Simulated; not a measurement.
By hand: energy of one form of SnS over another

We look at the energy of one form of SnS over another. The value is E(A) − E(B), in meV per atom.

A: SnS (Cmcm), 4 atoms in the cell; this is the high-temperature form, relaxed from its symmetric start without random displacements, so it may be a saddle between lower, distorted structures rather than a minimum of the static energy.
```
CELL_PARAMETERS angstrom
      4.05445     0.00000     0.00000
      0.00000     0.00000    -4.06038
     -2.02722     5.67347     0.00000
ATOMIC_POSITIONS crystal
  Sn 0.12315 0.25000 0.24629
  Sn 0.87685 0.75000 0.75371
  S  0.35213 0.25000 0.70427
  S  0.64787 0.75000 0.29573
```

B: SnS (Pnma), 8 atoms in the cell.
```
SnS
1.0
    0.00000     3.99883     0.00000
    0.00000     0.00000     4.26478
   11.14597     0.00000     0.00000
S Sn
4 4
Cartesian
  9.50725   0.99971   2.02531
  1.63872   2.99912   2.23947
  7.21170   2.99912   4.15770
  3.93427   0.99971   0.10708
  1.31809   0.99971   0.48106
  9.82788   2.99912   3.78373
  4.25489   2.99912   2.61345
  6.89107   0.99971   1.65133
```

Setting: static, neutral cells (PAW) whose structures rest at the PBE+D3(BJ) level. The program runs with its PAW set soft_1. Other levels take these structures. The lattices are those relaxed with PBE+D3(BJ), so at other levels the solids can be strained, which adds to the spread. The D3(BJ) term computed with PBE is taken off in the PBE column; PBEsol was run without a dispersion term. Space groups of crystals are read within 0.01 Å. Spin-orbit coupling is left out.

Total energies of the cells in eV, at zero smearing width. They compare only within one column; the weights balance every element.

```csv
cell,atoms,weight,PBE,PBEsol
A: SnS (Cmcm),4,+2,-13854.41605,-13671.39108
B: SnS (Pnma),8,−1,-27708.96115,-27342.85798
```

PBE: 2 × (-13854.41605) − (-27708.96115) = 0.129 eV; dividing by 8 atoms gives 16 meV/atom.

PBEsol: 2 × (-13671.39108) − (-27342.85798) = 0.076 eV; dividing by 8 atoms gives 9 meV/atom.

What follows from the PBE value: Against the thermal energy at 300 K, k_BT = 25.9 meV, the difference of 16.1 meV per atom is 0.62 k_BT. To turn the order at 1000 K, where k_BT = 86.2 meV, the higher one would need 0.19 k_B per atom more entropy.
